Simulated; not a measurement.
Worked example: self-consistent single point of ZnGeP2 (P1, 8 atoms in the cell) in the unnamed code.

Method: PBE (plane waves, PAW; the unnamed code).

The change in words: atoms moved at random. Reference geometry:
```xyz
8
Lattice="-2.7027 2.7027 5.3283 2.7027 -2.7027 5.3283 2.7027 2.7027 -5.3283" Properties=species:S:1:pos:R:3 pbc="T T T"
Zn     0.0000     2.7027     2.6641
Zn     0.0000     0.0000     0.0000
Ge     2.7027     0.0000     2.6641
Ge     0.0000     0.0000     5.3283
P      1.3514    -1.3267     3.9962
P      1.3760     1.3514     1.3321
P      1.3514     4.0295    -1.3321
P      1.3267     1.3514     6.6604
```

Reference input (self-consistent single point, DFT, PBE, plane waves, default PAW files): kpoints.mp_grid.grid = 5 5 5; hamiltonian.xc = pbe; hamiltonian.pseudopotentials = {kind: paw} (the program's default PAW files); scf.occupations.method = fermi_dirac; scf.occupations.width = 0.02 eV. This run's input differs from it in these lines:

Unnamed-code input:
```diff
@@ -6,10 +6,10 @@
   atoms:
-    - { symbol: Zn, position: [0.75000000, 0.25000000, 0.50000000] }
-    - { symbol: Zn, position: [0.00000000, 0.00000000, 0.00000000] }
-    - { symbol: Ge, position: [0.25000000, 0.75000000, 0.50000000] }
-    - { symbol: Ge, position: [0.50000000, 0.50000000, 0.00000000] }
-    - { symbol: P, position: [0.12956000, 0.62500000, 0.00456000] }
-    - { symbol: P, position: [0.37500000, 0.37956000, 0.50456000] }
-    - { symbol: P, position: [0.62044000, 0.12500000, 0.99544000] }
-    - { symbol: P, position: [0.87500000, 0.87044000, 0.49544000] }
+    - { symbol: Zn, position: [0.75450000, 0.26017000, 0.51325700] }
+    - { symbol: Zn, position: [-0.00893300, -0.00487300, -0.00302600] }
+    - { symbol: Ge, position: [0.26024900, 0.73893800, 0.49708600] }
+    - { symbol: Ge, position: [0.50603200, 0.49525700, 0.00206100] }
+    - { symbol: P, position: [0.12064600, 0.62058700, -0.00649500] }
+    - { symbol: P, position: [0.38610300, 0.38145900, 0.51560000] }
+    - { symbol: P, position: [0.61481500, 0.14225800, 1.00294200] }
+    - { symbol: P, position: [0.86658800, 0.86620400, 0.47857600] }
 kpoints:
```

Log, with long lists cut:

```
SCF iter   1: F=—  HF=-18252.230247 eV  |F-HF|=—  |Δ(HF+E_count)|=         —  Δρ=8.49e-4  dr2=8.29e-4  ethr=1.77e-3  ⟨swp⟩=8.9  Hψ=13112  notcnv=0
all-band conjugate gradients solve this SCF's bands
preconditioner: auto → Resta (q_TF=auto, 2.399 Å⁻¹)
SCF iter   2: F=—  HF=-18252.226713 eV  |F-HF|=—  |Δ(HF+E_count)|=   3.53e-3  Δρ=6.16e-4  dr2=3.21e-4  ethr=1.15e-6  ⟨swp⟩=3.0  Hψ=6449  notcnv=0  defer=175
   [... lines left out ...]
SCF iter   4: F=—  HF=-18252.226668 eV  |F-HF|=—  |Δ(HF+E_count)|=   6.04e-5  Δρ=1.15e-4  dr2=1.07e-5  ethr=1.42e-7  ⟨swp⟩=2.0  Hψ=4858  notcnv=0  defer=175
SCF iter   5: F=—  HF=-18252.226706 eV  |F-HF|=—  |Δ(HF+E_count)|=   3.81e-5  Δρ=7.00e-5  dr2=4.79e-6  ethr=1.49e-8  ⟨swp⟩=2.0  Hψ=4858  notcnv=0  defer=175
SCF iter   6: F=—  HF=-18252.226703 eV  |F-HF|=—  |Δ(HF+E_count)|=   2.37e-6  Δρ=2.50e-5  dr2=5.25e-7  ethr=6.65e-9  ⟨swp⟩=2.0  Hψ=4677  notcnv=0  defer=175
SCF iter   7: F=-18252.226703 eV  HF=-18252.226703 eV  |F-HF|=3.13e-8  |Δ(HF+E_count)|=   2.12e-7  Δρ=5.36e-6  dr2=3.13e-8  ethr=1.39e-10  ⟨swp⟩=9.1  Hψ=14413  notcnv=0
SCF 1 converged in 7 iterations: F = -18252.226703 eV  dr2 = 3.13e-8
Free energy (F): -18252.226703 eV
Internal energy: -18252.226703 eV  (E = F + TS)
E sigma→0 (E₀):  -18252.226703 eV
Fermi energy:    8.310323 eV
--- Forces (eV/Å), atoms counted from 1 ---
  atom   1  Zn    -0.60289658    -0.21840897    -0.14277130
  atom   2  Zn     0.12694211    -0.13708089     0.57451611
  atom   3  Ge     0.80330419    -0.63881393     0.02911384
  atom   4  Ge     0.89910468    -1.20938122     0.39424717
  atom   5  P      0.14397277     0.74692777     0.45946474
  atom   6  P     -0.60451896    -0.49884088    -0.46453356
  atom   7  P     -1.15756732     0.99440427    -0.95258797
  atom   8  P      0.39166321     0.96118995     0.10254632
--- Stress (GPa, compression-positive) ---
        5.106641      -0.629718       1.831791
       -0.629718       4.944450      -0.986628
        1.831791      -0.986628       5.035696
  P = ⅓ Tr σ = 5.0289 GPa (50.289 kbar)
  The stress holds the Pulay correction. Without it, at fixed plane waves, as pw.x and ABINIT print it: P = 4.9774 GPa
```

The run converged in 7 iterations. Against the reference run the free energy goes up by 31.8 meV/atom, the pressure goes from 4.46 to 5.03 GPa, the largest force goes from 0.165 to 1.799 eV/Å and the gap on the mesh goes from 1.211 to 1.056 eV.

The starting cell comes from a database of computed structures (which also holds hypothetical and non-ambient phases and stackings), without a prior relaxation at this level. Its lattice was rescaled by a random factor within 2.5 % of one. For this run, on top of that: atoms moved at random. With a pressure of about 5 GPa the cell is away from its equilibrium volume at this level. Forces in this geometry exceed 1 eV/Å. The unnamed code's pressure includes its estimate of the finite-basis (Pulay) stress.
